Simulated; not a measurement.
Start of a relaxation of NiGe (0 0 1) on silicon (0 0 1), half a monolayer of S at both interfaces (film strained to the substrate, faces as cut), prepared with a machine-learned potential:

```
CELL_PARAMETERS angstrom
      5.47000     0.00000     0.02800
      5.47000    10.94000     0.05191
      1.07832     0.07089    31.80186
ATOMIC_POSITIONS crystal
  Si 0.00078 0.99813 0.05971
  Si 0.25337 0.24821 0.06029
  Si 0.50250 0.49820 0.05976
  Si 0.75083 0.74814 0.05898
  Si 0.99695 0.17011 0.02372
  Si 0.52536 0.32662 0.02312
  Si 0.49421 0.66950 0.02237
  Si 0.02288 0.82708 0.02244
  Si 0.48377 0.99742 0.14693
  Si 0.73470 0.24782 0.14588
  Si 0.98422 0.49833 0.14696
  Si 0.23404 0.74788 0.14561
  Si 0.61597 0.11942 0.10312
  Si 0.87208 0.37687 0.10310
  Si 0.11378 0.62054 0.10261
  Si 0.37160 0.87631 0.10267
  Si 0.96562 0.99721 0.23223
  Si 0.21585 0.24722 0.23225
  Si 0.46584 0.49728 0.23221
  Si 0.71562 0.74720 0.23220
  Si 0.09875 0.12306 0.18923
  Si 0.35189 0.37211 0.18922
  Si 0.59822 0.62328 0.18914
  Si 0.85187 0.87189 0.18916
  Si 0.44691 0.99648 0.31832
  Si 0.69712 0.24646 0.31832
  Si 0.94731 0.49634 0.31826
  Si 0.19675 0.74656 0.31825
  Si 0.58133 0.12176 0.27530
  Si 0.83168 0.37193 0.27527
  Si 0.08135 0.62176 0.27524
  Si 0.33140 0.87198 0.27526
  Si 0.92806 0.99642 0.40435
  Si 0.17805 0.24497 0.40443
  Si 0.42901 0.49605 0.40410
  Si 0.67751 0.74506 0.40407
  Si 0.06276 0.12106 0.36124
  Si 0.31286 0.37093 0.36126
  Si 0.56284 0.62095 0.36101
  Si 0.81220 0.87119 0.36125
  Si 0.44579 0.98205 0.48833
  Si 0.62497 0.25709 0.48911
  Si 0.94040 0.48461 0.48824
  Si 0.12891 0.75466 0.48839
  Si 0.54442 0.12060 0.44752
  Si 0.79322 0.37005 0.44707
  Si 0.04415 0.62022 0.44671
  Si 0.29385 0.86980 0.44688
  Ni 0.67670 0.12570 0.70809
  Ni 0.33769 0.45998 0.70787
  Ni 0.01185 0.78789 0.70745
  Ni 0.49859 0.29232 0.64393
  Ni 0.16731 0.62493 0.64063
  Ni 0.83222 0.95853 0.64430
  Ni 0.00111 0.29054 0.62490
  Ni 0.67587 0.62539 0.62248
  Ni 0.33196 0.96045 0.62513
  Ni 0.17374 0.12526 0.72882
  Ni 0.83570 0.45978 0.72863
  Ni 0.50812 0.78743 0.72836
  Ge 0.89213 0.12552 0.61062
  Ge 0.57445 0.45757 0.60979
  Ge 0.23774 0.79377 0.61037
  Ge 0.29308 0.29250 0.74362
  Ge 0.95930 0.62367 0.74428
  Ge 0.62950 0.95632 0.74187
  Ge 0.80086 0.29305 0.69401
  Ge 0.46913 0.62367 0.69140
  Ge 0.13743 0.95712 0.69419
  Ge 0.37975 0.12540 0.65506
  Ge 0.04771 0.45870 0.65358
  Ge 0.71549 0.79126 0.65377
  Ni 0.64089 0.12333 0.88422
  Ni 0.31930 0.45363 0.88027
  Ni 0.98577 0.78929 0.87854
  Ni 0.47406 0.28928 0.81600
  Ni 0.13806 0.62152 0.81603
  Ni 0.79334 0.95655 0.81326
  Ni 0.97756 0.28928 0.79577
  Ni 0.63956 0.62210 0.79598
  Ni 0.30890 0.95609 0.79364
  Ni 0.16257 0.10575 0.90199
  Ni 0.79964 0.45603 0.90150
  Ni 0.46763 0.79714 0.90175
  Ge 0.84947 0.12471 0.77937
  Ge 0.51689 0.45643 0.78032
  Ge 0.18309 0.78740 0.77942
  Ge 0.26841 0.29230 0.91622
  Ge 0.92090 0.62629 0.91253
  Ge 0.65456 0.95017 0.91839
  Ge 0.78215 0.28093 0.86929
  Ge 0.43311 0.62409 0.87050
  Ge 0.09780 0.95693 0.86218
  Ge 0.34308 0.12368 0.83184
  Ge 0.00627 0.45553 0.83210
  Ge 0.67072 0.78794 0.83118
  S  0.77811 0.86662 0.52857
  S  0.27162 0.37221 0.52872
  S  0.90209 0.37328 0.96386
  S  0.27410 0.94927 0.94844
```

Calculation: PBE (plane waves to 420 eV, PAW). Scalar-relativistic, without spin–orbit coupling; the runs are not spin-polarised. Its k-point mesh 5×3×1, Fermi–Dirac width 0.05 eV.

Held fixed: cell quantities a, b, gamma; free forces relaxed under 0.04 eV/Å.

What does it relax into, and how much energy is released?

The energy falls by 8.151 eV, and the end has space group P1.

```
CELL_PARAMETERS angstrom
      5.46998    -0.00001     0.03241
      5.46995    10.93998     0.06094
      1.11478     0.08899    29.67824
ATOMIC_POSITIONS crystal
  Si 0.95054 0.02524 0.05274
  Si 0.19979 0.28183 0.06044
  Si 0.45051 0.53519 0.04529
  Si 0.68960 0.77804 0.04816
  Si 0.93955 0.20816 0.02170
  Si 0.46895 0.35035 0.01545
  Si 0.44976 0.70500 0.99869
  Si 0.96958 0.85902 0.01071
  Si 0.43043 0.02465 0.14788
  Si 0.67887 0.28101 0.14288
  Si 0.92664 0.53323 0.14592
  Si 0.17804 0.77717 0.14036
  Si 0.57017 0.14477 0.10166
  Si 0.79865 0.41864 0.09874
  Si 0.05884 0.64913 0.09419
  Si 0.32573 0.90663 0.09775
  Si 0.90858 0.02700 0.23621
  Si 0.15779 0.27768 0.23669
  Si 0.40912 0.52761 0.23571
  Si 0.65682 0.77756 0.23677
  Si 0.03865 0.15555 0.19061
  Si 0.29532 0.40188 0.19016
  Si 0.53511 0.65727 0.18977
  Si 0.80416 0.89796 0.19052
  Si 0.38791 0.02633 0.32912
  Si 0.63436 0.27754 0.32782
  Si 0.88803 0.52677 0.32915
  Si 0.14095 0.77351 0.32795
  Si 0.52278 0.15078 0.28238
  Si 0.77288 0.40335 0.28246
  Si 0.02334 0.64994 0.28204
  Si 0.27262 0.90296 0.28284
  Si 0.87181 0.02207 0.41762
  Si 0.10419 0.28147 0.41985
  Si 0.37035 0.52456 0.42329
  Si 0.62193 0.77128 0.42193
  Si 0.99834 0.15375 0.37376
  Si 0.25416 0.40282 0.37505
  Si 0.50198 0.64931 0.37553
  Si 0.75620 0.89554 0.37399
  Si 0.32825 0.03342 0.50929
  Si 0.63016 0.25339 0.50692
  Si 0.85332 0.52442 0.52261
  Si 0.07864 0.78180 0.51215
  Si 0.47960 0.14749 0.46057
  Si 0.73781 0.40332 0.47079
  Si 0.98044 0.64443 0.47011
  Si 0.22901 0.90035 0.46563
  Ni 0.72921 0.09222 0.69470
  Ni 0.40362 0.42802 0.69750
  Ni 0.05771 0.76071 0.69776
  Ni 0.60721 0.24073 0.62596
  Ni 0.21757 0.60519 0.62942
  Ni 0.87352 0.98034 0.60817
  Ni 0.06228 0.28383 0.60313
  Ni 0.72122 0.58564 0.59807
  Ni 0.41604 0.91530 0.60158
  Ni 0.23098 0.08769 0.71762
  Ni 0.89110 0.42942 0.72172
  Ni 0.54138 0.77046 0.71774
  Ge 0.95867 0.13407 0.56654
  Ge 0.57032 0.43093 0.59810
  Ge 0.28887 0.75533 0.58538
  Ge 0.36210 0.25776 0.73497
  Ge 0.01636 0.59661 0.73913
  Ge 0.69022 0.92776 0.73661
  Ge 0.88160 0.26020 0.68050
  Ge 0.53464 0.59797 0.68149
  Ge 0.17631 0.93107 0.67304
  Ge 0.40688 0.09989 0.63935
  Ge 0.07922 0.44179 0.64567
  Ge 0.76102 0.75194 0.64132
  Ni 0.68373 0.09763 0.88759
  Ni 0.36834 0.42009 0.88261
  Ni 0.02192 0.76119 0.88667
  Ni 0.52093 0.25641 0.81140
  Ni 0.19100 0.59449 0.81671
  Ni 0.85167 0.92548 0.81406
  Ni 0.03178 0.25705 0.78857
  Ni 0.68783 0.59619 0.79388
  Ni 0.36281 0.92630 0.79134
  Ni 0.16823 0.08769 0.90504
  Ni 0.86643 0.41905 0.90552
  Ni 0.52162 0.74714 0.91971
  Ge 0.89943 0.08891 0.77250
  Ge 0.55941 0.42929 0.77572
  Ge 0.22846 0.76050 0.77474
  Ge 0.44866 0.27166 0.93906
  Ge 0.98914 0.58796 0.92000
  Ge 0.76906 0.93022 0.93701
  Ge 0.83248 0.25411 0.86371
  Ge 0.48791 0.59166 0.87513
  Ge 0.16799 0.91872 0.86813
  Ge 0.38553 0.09337 0.83267
  Ge 0.05029 0.42416 0.83076
  Ge 0.70935 0.75962 0.83595
  S  0.70427 0.92645 0.54799
  S  0.24292 0.36225 0.54591
  S  0.04644 0.24725 0.95162
  S  0.35473 0.93246 0.95488
```
